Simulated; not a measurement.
**What uniaxial strain ε_zz = +1.50 % does to NaI**

The reference is NaI in the rock salt structure (space group Fm-3m, No. 225; a = 6.528 Å). Axes: x, y, z lie along the cube axes.

Modification: the cell is stretched by 1.50 % along z with no lateral relaxation, atoms relaxed at fixed cell.

Level of theory: Kohn–Sham DFT with the PBE functional, run with PAW and 420 eV plane waves, scalar-relativistic without spin-orbit coupling. k-mesh 9×9×9 (Γ-centred); smearing 0.05 eV (Fermi–Dirac).

The space group changes from Fm-3m (No. 225) to I4/mmm (No. 139) and the shortest interatomic distance stays 3.264 Å. The energy increases by 0.7 meV/atom and the pressure (mean of the normal stresses, compression positive) decreases by 0.21 GPa, from 0.01 GPa to -0.20 GPa. The band gap falls by 0.05 eV (3.58 eV → 3.53 eV) and the gap character stays direct at Γ. The electron mass stays 0.27 mₑ (at Γ) and the hole mass comes out as 0.40 mₑ along z, 1.8 mₑ across (at Γ). The valence-band top at Γ (three highest levels, from the VBM) becomes 0.00, -0.02, -0.02 eV (base: 0.00, 0.00, 0.00 eV) and the valley order (the lowest conduction-band minima on the path, energy above the VBM, named in the base's zone) becomes Γ 3.53 eV; X along [100] 4.45 eV; X along [001] 4.47 eV (base: Γ 3.58 eV; X along ⟨100⟩ 4.48 eV). The stress (xx, yy, zz, yz, xz, xy; compression positive) is (-0.11, -0.11, -0.39, 0.00, 0.00, 0.00) GPa.

Final structure:

```
NaI
1.0
    0.00000     3.26405     3.31301
    3.26405     0.00000     3.31301
    3.26405     3.26405     0.00000
Na I
1 1
Direct
  0.00000   0.00000   0.00000
  0.50000   0.50000   0.50000
```

With I present, leaving out spin-orbit coupling can change the band edges. Effective masses come from finite differences of ±0.01 Å⁻¹. Stability against distortions was not tested. Labels are those of the standard path for the cell's own space group.
